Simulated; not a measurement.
LiAlO₂ (R-3m, No. 166, 4 atoms in the cell; start mp-8001; a measured phase of this formula has another space group) was calculated with r²SCAN (PAW).

Numerical settings: plane-wave cutoff 560 eV, 14×14×14 k mesh, Fermi–Dirac smearing 0.01 eV, scalar-relativistic PAW data made under PBE.

Cell (relaxed at this level):

```cif
data_Al3Li3O6
_chemical_formula_sum 'Li3 Al3 O6'
_space_group_name_H-M_alt 'R-3m :H'
_space_group_IT_number 166
_space_group_name_Hall '-R 3 2"'
_cell_length_a 2.79575
_cell_length_b 2.79575
_cell_length_c 14.15675
_cell_angle_alpha 90.000
_cell_angle_beta 90.000
_cell_angle_gamma 120.000
loop_
_atom_site_label
_atom_site_type_symbol
_atom_site_symmetry_multiplicity
_atom_site_Wyckoff_symbol
_atom_site_fract_x
_atom_site_fract_y
_atom_site_fract_z
_atom_site_occupancy
Li1 Li 3 a 0.00000 0.00000 0.00000 1
Al1 Al 3 b 0.00000 0.00000 0.50000 1
O1 O 6 c 0.00000 0.00000 0.23846 1
```
(The calculation used a cell of 4 atoms; values per cell refer to that cell.)

Question: Predict the band gap and bulk modulus B0.

Answer: 
band gap: 7.49 eV (on the SCF k mesh)
bulk modulus B0: 150 GPa

Note: the relaxation could not lower the start's symmetry, so the cell can be a saddle point above a distorted one; the bulk modulus is −V dP/dV from two relaxed cells at ±2 % in volume.

The computed numbers hold no vibrational or temperature effects.

Cost on a shared machine: roughly 2.1 core-minutes.

A start named mp-… is a Materials Project structure, which need not be a measured phase.

The program is a first-principles code.
